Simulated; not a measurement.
# Short convergence ladders for SrSO₄ (F-43m, 6 atoms in the cell)

```
CELL_PARAMETERS angstrom
      0.00000     3.62242     3.62242
      3.62242     0.00000     3.62242
      3.62242     3.62242     0.00000
ATOMIC_POSITIONS crystal
  Sr 0.50000 0.50000 0.50000
  S  0.00000 0.00000 0.00000
  O  0.88106 0.88106 0.88106
  O  0.35682 0.88106 0.88106
  O  0.88106 0.88106 0.35682
  O  0.88106 0.35682 0.88106
```

Base method: LDA (PW92), default PAW files made with PBE (plane waves).

Base settings: basis.ecutwfc = 30.9 Ry; kpoints.mp_grid.grid = 6 6 6; hamiltonian.xc = lda; hamiltonian.pseudopotentials = {kind: paw} (the program's default PAW files); scf.occupations.method = fixed.

Core times come from one kind of shared machine, to one figure; runs under 30 s give none.

**Zone-centre phonons against the mesh**

In this ladder: phonons.method = dfpt; phonons.dielectric = true; phonons.rigid_motions = translations.

Frequencies are those of the unrelaxed cell, without the LO-TO term of polar crystals. Negative values stand for imaginary frequencies: at this level the cubic cell, as it stands, is unstable against a zone-centre motion of its atoms.

Only quantities that move along the ladder and can be compared are tabulated.

```csv
kpoints.mp_grid.grid,lowest optical frequency (cm⁻¹),core time / last (rough)
2 2 2,-77.4,–
4 4 4,-75.9,0.06
9 9 9,-75.9,0.3
12 12 12,-75.9,1
```

Coarsest kpoints.mp_grid.grid that holds the lowest optical frequency within 1 cm⁻¹ of the last step, with all finer ones: 4 4 4, at about 0.06 of the last step's time; the step before is off by 1.5 cm⁻¹.

**The force threshold of a relaxation**

On SrSO4 (R3m, 6 atoms in the cell): one atom moved by 0.15 angstrom. The forces keep the symmetry of this start, so the relaxation can end on a saddle instead of a minimum: small forces don't show that the structure is stable.

In this ladder: relax = atoms. The largest force left is the length of an atom's force vector, which can exceed a threshold that each of its components meets.

The mesh stays at the base's, so the ladder's end is converged at best in this setting alone.

Only quantities that move along the ladder and can be compared are tabulated.

```csv
relax.f_tol,free energy less the last step's (meV/atom),largest force left (eV/Å),relaxation steps
0.2 eV/Å,1.10,0.3110,4
0.1 eV/Å,0.57,0.1517,6
0.05 eV/Å,0.00,0.0023,7
0.02 eV/Å,0.00,0.0022,8
0.005 eV/Å,0.00,0.0021,8
0.001 eV/Å,0.00,0.0000,9
```

Coarsest relax.f_tol that holds the free energy within 0.2 meV/atom of the last step, with all finer ones: 0.05 eV/Å; the step before is off by 0.57 meV/atom.

Coarsest relax.f_tol that holds the largest force left within 0.02 eV/Å of the last step, with all finer ones: 0.05 eV/Å; the step before is off by 0.15 eV/Å.

**The dielectric constant against shifted meshes**

In this ladder: kpoints.mp_grid.shift = 0.5 0.5 0.5; dielectric = true; dielectric.field_mesh = kpoints.

Only quantities that move along the ladder and can be compared are tabulated.

The shifted mesh has less symmetry than the crystal. At 6 6 6, the tensors averaged over the crystal's operations hardly differ from those as solved.

| kpoints.mp_grid.grid | largest Born charge (mean of the diagonal) (e) | mean ε∞ |
|---|---|---|
| 2 2 2 | 3.258 | 2.545 |
| 4 4 4 | 3.235 | 2.620 |
| 6 6 6 | 3.235 | 2.622 |
| 12 12 12 | 3.235 | 2.622 |

Coarsest kpoints.mp_grid.grid that holds the largest Born charge (mean of the diagonal) within 0.005 e of the last step, with all finer ones: 4 4 4; the step before is off by 0.023 e.

Coarsest kpoints.mp_grid.grid that holds the mean ε∞ within 0.05 of the last step, with all finer ones: 4 4 4; the step before is off by 0.077.

The shift lowers the symmetry of the mesh against the crystal's, which costs k-points and can leave small forces and shears.

On the base run: this cubic cell is not celestine, the orthorhombic form of SrSO₄ at ambient conditions. The starting cell comes from a database of computed structures (which also holds hypothetical and non-ambient phases and stackings), without a prior relaxation at this level. Its lattice was rescaled by up to half a per cent. In the base run, with a pressure of about -7 GPa the cell is away from its equilibrium volume at this level.

Keys are those of the program.
